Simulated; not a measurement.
Consider the formation energy of the neutral V_Si in Si (diamond, Fd-3m). Reaction: 215 Si (diamond) → cell A.

Cell A: a supercell of 216 sites of Si (diamond, Fd-3m) with one empty Si site amid 4 Si; spin state with PBE: run without spin, k-point mesh 1×1×1.
```
CELL_PARAMETERS angstrom
     16.40997     0.00000     0.00000
      0.00000    16.40997     0.00000
      0.00000     0.00000    16.40997
ATOMIC_POSITIONS crystal
  Si 0.08299 0.25006 0.08385
  Si 0.00000 0.00000 0.16681
  Si 0.08323 0.08323 0.25043
  Si 0.00000 0.16676 0.00000
  Si 0.25009 0.25009 0.25017
  Si 0.16676 0.00000 0.00000
  Si 0.25006 0.08299 0.08385
  Si 0.16657 0.16657 0.16700
  Si 0.08412 0.25058 0.41710
  Si 0.00000 0.00000 0.50000
  Si 0.08458 0.08458 0.58299
  Si 0.00018 0.16692 0.33403
  Si 0.25576 0.25576 0.58265
  Si 0.16692 0.00018 0.33403
  Si 0.25058 0.08412 0.41710
  Si 0.16976 0.16976 0.50047
  Si 0.08375 0.25019 0.74894
  Si 0.00000 0.00000 0.83319
  Si 0.08338 0.08338 0.91658
  Si 0.99982 0.16692 0.66597
  Si 0.24946 0.24946 0.91684
  Si 0.16692 0.99982 0.66597
  Si 0.25019 0.08375 0.74894
  Si 0.16656 0.16656 0.83265
  Si 0.08278 0.58337 0.08435
  Si 0.00036 0.33346 0.16810
  Si 0.08418 0.41678 0.25142
  Si 0.00000 0.50000 0.00000
  Si 0.25103 0.58352 0.24973
  Si 0.16557 0.33315 0.99933
  Si 0.24890 0.41644 0.08245
  Si 0.16692 0.49969 0.16712
  Si 0.08405 0.58303 0.41716
  Si 0.00000 0.33369 0.50000
  Si 0.08405 0.41697 0.58284
  Si 0.00000 0.50000 0.33416
  Si 0.25350 0.58226 0.58286
  Si 0.16847 0.33382 0.33467
  Si 0.25350 0.41774 0.41714
  Si 0.16847 0.50000 0.50000
  Si 0.08418 0.58322 0.74858
  Si 0.99964 0.33346 0.83190
  Si 0.08278 0.41663 0.91565
  Si 0.00000 0.50000 0.66584
  Si 0.24890 0.58356 0.91755
  Si 0.16801 0.33411 0.66614
  Si 0.25103 0.41648 0.75027
  Si 0.16692 0.50031 0.83288
  Si 0.08338 0.91662 0.08342
  Si 0.99964 0.66654 0.16810
  Si 0.08375 0.74981 0.25106
  Si 0.00000 0.83324 0.00000
  Si 0.25019 0.91625 0.25106
  Si 0.16557 0.66685 0.00067
  Si 0.24946 0.75054 0.08316
  Si 0.16656 0.83344 0.16735
  Si 0.08458 0.91542 0.41701
  Si 0.00000 0.66631 0.50000
  Si 0.08412 0.74942 0.58290
  Si 0.99982 0.83308 0.33403
  Si 0.25058 0.91588 0.58290
  Si 0.16801 0.66589 0.33386
  Si 0.25576 0.74424 0.41735
  Si 0.16976 0.83024 0.49953
  Si 0.08323 0.91677 0.74957
  Si 0.00036 0.66654 0.83190
  Si 0.08299 0.74994 0.91615
  Si 0.00018 0.83308 0.66597
  Si 0.25006 0.91701 0.91615
  Si 0.16847 0.66618 0.66533
  Si 0.25009 0.74991 0.74983
  Si 0.16657 0.83343 0.83300
  Si 0.41644 0.24890 0.08245
  Si 0.33346 0.00036 0.16810
  Si 0.41678 0.08418 0.25142
  Si 0.33315 0.16557 0.99933
  Si 0.58352 0.25103 0.24973
  Si 0.50000 0.00000 0.00000
  Si 0.58337 0.08278 0.08435
  Si 0.49969 0.16692 0.16712
  Si 0.41774 0.25350 0.41714
  Si 0.33369 0.00000 0.50000
  Si 0.41697 0.08405 0.58284
  Si 0.33382 0.16847 0.33467
  Si 0.58226 0.25350 0.58286
  Si 0.50000 0.00000 0.33416
  Si 0.58303 0.08405 0.41716
  Si 0.50000 0.16847 0.50000
  Si 0.41648 0.25103 0.75027
  Si 0.33346 0.99964 0.83190
  Si 0.41663 0.08278 0.91565
  Si 0.33411 0.16801 0.66614
  Si 0.58356 0.24890 0.91755
  Si 0.50000 0.00000 0.66584
  Si 0.58322 0.08418 0.74858
  Si 0.50031 0.16692 0.83288
  Si 0.41650 0.58350 0.08263
  Si 0.33203 0.33203 0.16426
  Si 0.41531 0.41531 0.24620
  Si 0.33278 0.50000 0.00000
  Si 0.58469 0.58469 0.24620
  Si 0.50000 0.33278 0.00000
  Si 0.58350 0.41650 0.08263
  Si 0.50000 0.50000 0.16539
  Si 0.43414 0.56586 0.41497
  Si 0.34421 0.34421 0.50247
  Si 0.43414 0.43414 0.58503
  Si 0.33621 0.49949 0.33176
  Si 0.56586 0.56586 0.58503
  Si 0.49949 0.33621 0.33176
  Si 0.56586 0.43414 0.41497
  Si 0.41531 0.58469 0.75380
  Si 0.33317 0.33317 0.83413
  Si 0.41650 0.41650 0.91737
  Si 0.33621 0.50051 0.66824
  Si 0.58350 0.58350 0.91737
  Si 0.50051 0.33621 0.66824
  Si 0.58469 0.41531 0.75380
  Si 0.50000 0.50000 0.83461
  Si 0.41663 0.91722 0.08435
  Si 0.33317 0.66683 0.16587
  Si 0.41648 0.74897 0.24973
  Si 0.33315 0.83443 0.00067
  Si 0.58322 0.91582 0.25142
  Si 0.50000 0.66722 0.00000
  Si 0.58356 0.75110 0.08245
  Si 0.50031 0.83308 0.16712
  Si 0.41697 0.91595 0.41716
  Si 0.34421 0.65579 0.49753
  Si 0.41774 0.74650 0.58286
  Si 0.33411 0.83199 0.33386
  Si 0.58303 0.91595 0.58284
  Si 0.50051 0.66379 0.33176
  Si 0.58226 0.74650 0.41714
  Si 0.50000 0.83153 0.50000
  Si 0.41678 0.91582 0.74858
  Si 0.33203 0.66797 0.83574
  Si 0.41644 0.75110 0.91755
  Si 0.33382 0.83153 0.66533
  Si 0.58337 0.91722 0.91565
  Si 0.49949 0.66379 0.66824
  Si 0.58352 0.74897 0.75027
  Si 0.49969 0.83308 0.83288
  Si 0.75054 0.24946 0.08316
  Si 0.66654 0.99964 0.16810
  Si 0.74981 0.08375 0.25106
  Si 0.66685 0.16557 0.00067
  Si 0.91625 0.25019 0.25106
  Si 0.83324 0.00000 0.00000
  Si 0.91662 0.08338 0.08342
  Si 0.83344 0.16656 0.16735
  Si 0.74424 0.25576 0.41735
  Si 0.66631 0.00000 0.50000
  Si 0.74942 0.08412 0.58290
  Si 0.66589 0.16801 0.33386
  Si 0.91588 0.25058 0.58290
  Si 0.83308 0.99982 0.33403
  Si 0.91542 0.08458 0.41701
  Si 0.83024 0.16976 0.49953
  Si 0.74991 0.25009 0.74983
  Si 0.66654 0.00036 0.83190
  Si 0.74994 0.08299 0.91615
  Si 0.66618 0.16847 0.66533
  Si 0.91701 0.25006 0.91615
  Si 0.83308 0.00018 0.66597
  Si 0.91677 0.08323 0.74957
  Si 0.83343 0.16657 0.83300
  Si 0.75110 0.58356 0.08245
  Si 0.66683 0.33317 0.16587
  Si 0.74897 0.41648 0.24973
  Si 0.66722 0.50000 0.00000
  Si 0.91582 0.58322 0.25142
  Si 0.83443 0.33315 0.00067
  Si 0.91722 0.41663 0.08435
  Si 0.83308 0.50031 0.16712
  Si 0.74650 0.58226 0.41714
  Si 0.65579 0.34421 0.49753
  Si 0.74650 0.41774 0.58286
  Si 0.66379 0.50051 0.33176
  Si 0.91595 0.58303 0.58284
  Si 0.83199 0.33411 0.33386
  Si 0.91595 0.41697 0.41716
  Si 0.83153 0.50000 0.50000
  Si 0.74897 0.58352 0.75027
  Si 0.66797 0.33203 0.83574
  Si 0.75110 0.41644 0.91755
  Si 0.66379 0.49949 0.66824
  Si 0.91722 0.58337 0.91565
  Si 0.83153 0.33382 0.66533
  Si 0.91582 0.41678 0.74858
  Si 0.83308 0.49969 0.83288
  Si 0.74994 0.91701 0.08385
  Si 0.66797 0.66797 0.16426
  Si 0.74991 0.74991 0.25017
  Si 0.66685 0.83443 0.99933
  Si 0.91677 0.91677 0.25043
  Si 0.83443 0.66685 0.99933
  Si 0.91701 0.74994 0.08385
  Si 0.83343 0.83343 0.16700
  Si 0.74942 0.91588 0.41710
  Si 0.65579 0.65579 0.50247
  Si 0.74424 0.74424 0.58265
  Si 0.66618 0.83153 0.33467
  Si 0.91542 0.91542 0.58299
  Si 0.83153 0.66618 0.33467
  Si 0.91588 0.74942 0.41710
  Si 0.83024 0.83024 0.50047
  Si 0.74981 0.91625 0.74894
  Si 0.66683 0.66683 0.83413
  Si 0.75054 0.75054 0.91684
  Si 0.66589 0.83199 0.66614
  Si 0.91662 0.91662 0.91658
  Si 0.83199 0.66589 0.66614
  Si 0.91625 0.74981 0.74894
  Si 0.83344 0.83344 0.83265
```

Reference: Si (diamond, Fd-3m), 216 atoms in the cell, the relaxed perfect crystal repeated, atoms not moved again, k-point mesh 1×1×1 on the run's own vectors.

All numbers come from an electronic-structure code, plane waves with PAW, the program's default PAW set, cutoff 420 eV, 500 eV for r2SCAN. The structures are at rest with PBE, within the held lattices; other levels are single points on them. Neutral cells; Fermi-Dirac smearing of at most 0.05 eV in the solids, energies taken to zero width. The lattices are those relaxed with PBE, so at other levels the solids can be strained, which adds to the spread. Larger cells are relaxed from a start prepared with the learned potential CHGNet till forces fall under 0.03 eV/Å, which some starts already meet. A dispersion term (D3(BJ), or D4 for r2SCAN) was computed beside these levels and is taken off wherever the name lacks it. The PAW files were made for PBE and serve at the other functionals too. Space groups of crystals are read within 0.01 Å. No zero-point or thermal terms. The structures are the rest points that the relaxations reached, not proven lowest. Values are for these cell sizes. Mesh and cell size may move defect energies by 0.1 eV or more. Cell A has symmetry P-42m within 0.02 Å and got no random move, so less symmetric positions, which may lie lower, weren't tried.

Estimate the value that HSE06 returns for this input.

4.31 eV, for 215 Si (diamond) → cell A.

What do the other levels give, and how wide is the spread?


| Functional | value (eV) | less HSE06 |
|---|---|---|
| r2SCAN | 4.02 | -0.29 |

The levels shown span 0.29 eV, from r2SCAN (4.02) to HSE06 (4.31).
